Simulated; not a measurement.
SiF4 (I-43m, No. 217, 5 atoms in the cell; start mp-1818) was calculated with LDA (PAW).

Numerical settings: plane-wave cutoff 520 eV, 10×10×10 k mesh, Fermi–Dirac smearing 0.01 eV, scalar-relativistic PAW data made under PBE.

Cell (relaxed at this level):

```cif
data_F8Si2
_chemical_formula_sum 'Si2 F8'
_space_group_name_H-M_alt 'I-43m'
_space_group_IT_number 217
_space_group_name_Hall 'I -4 2 3'
_cell_length_a 5.13482
_cell_length_b 5.13482
_cell_length_c 5.13482
_cell_angle_alpha 90.000
_cell_angle_beta 90.000
_cell_angle_gamma 90.000
loop_
_atom_site_label
_atom_site_type_symbol
_atom_site_symmetry_multiplicity
_atom_site_Wyckoff_symbol
_atom_site_fract_x
_atom_site_fract_y
_atom_site_fract_z
_atom_site_occupancy
Si1 Si 2 a 0.00000 0.00000 0.00000 1
F1 F 8 c 0.17540 0.17540 0.17540 1
```
(The calculation used a cell of 5 atoms; values per cell refer to that cell.)

Q: Give the computed band gap and smallest direct gap on the k points sampled.

A: 
band gap: 7.68 eV (indirect)
smallest direct gap on the k points sampled: 8.53 eV

It cost around 11 core-seconds (rough) of CPU time.

A start named mp-… is a Materials Project structure, which need not be a measured phase.
